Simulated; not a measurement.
## Response to strain in InP

The reference is InP in the zinc blende structure (space group F-43m, No. 216; a = 5.960 Å). Axes: x, y, z lie along the cube axes.

Strains are applied to the cell and any free atomic positions relax; under biaxial strain the out-of-plane vector relaxes too.

Levels (PAW): PBE (420 eV, scalar-relativistic without spin-orbit coupling); r2SCAN (500 eV, without spin-orbit coupling).

The base cell above is that of PBE; each level relaxes its own structures.

Notes on the quantities. energy relative to the base: free energy F.

```csv
case,"energy relative to the base, PBE","energy relative to the base, r2SCAN"
"biaxial strain −2.22 %, plane normal [001]",+7.2 meV/atom,(withheld)
"biaxial strain −1.22 %, plane normal [001]",+2.1 meV/atom,(withheld)
"biaxial strain −1.70 %, plane normal [111]",+6.3 meV/atom,+6.9 meV/atom
isotropic strain −4.11 %,+87 meV/atom,+97 meV/atom
isotropic strain −2.32 %,+26 meV/atom,(withheld)
isotropic strain +0.69 %,+2.1 meV/atom,+2.3 meV/atom
uniaxial strain ε_xx = +1.56 %,+1.7 meV/atom,+1.9 meV/atom
uniaxial strain ε_yy = +4.13 %,+12 meV/atom,+13 meV/atom
tensor shear ε_xy = −1.59 %,+3.5 meV/atom,(withheld)
tensor shear ε_xz = +1.42 %,+2.8 meV/atom,(withheld)
tensor shear ε_yz = −0.50 %,+0.3 meV/atom,+0.4 meV/atom
"strain tensor (xx, yy, zz, yz, xz, xy) = (+1.98, −1.28, −1.30, +1.12, +0.64, +0.31) %",+5.2 meV/atom,(withheld)
```

Question: Complete the table.

Answer: 
- biaxial strain −2.22 %, plane normal [001], energy relative to the base, r2SCAN: +7.7 meV/atom
- biaxial strain −1.22 %, plane normal [001], energy relative to the base, r2SCAN: +2.3 meV/atom
- isotropic strain −2.32 %, energy relative to the base, r2SCAN: +29 meV/atom
- tensor shear ε_xy = −1.59 %, energy relative to the base, r2SCAN: +3.7 meV/atom
- tensor shear ε_xz = +1.42 %, energy relative to the base, r2SCAN: +3.0 meV/atom
- strain tensor (xx, yy, zz, yz, xz, xy) = (+1.98, −1.28, −1.30, +1.12, +0.64, +0.31) %, energy relative to the base, r2SCAN: +5.5 meV/atom

The two levels differ by at most 9.7 meV/atom. Near ties aside, they put the cases in the same order.

Whether these cells are dynamically stable was not tested.
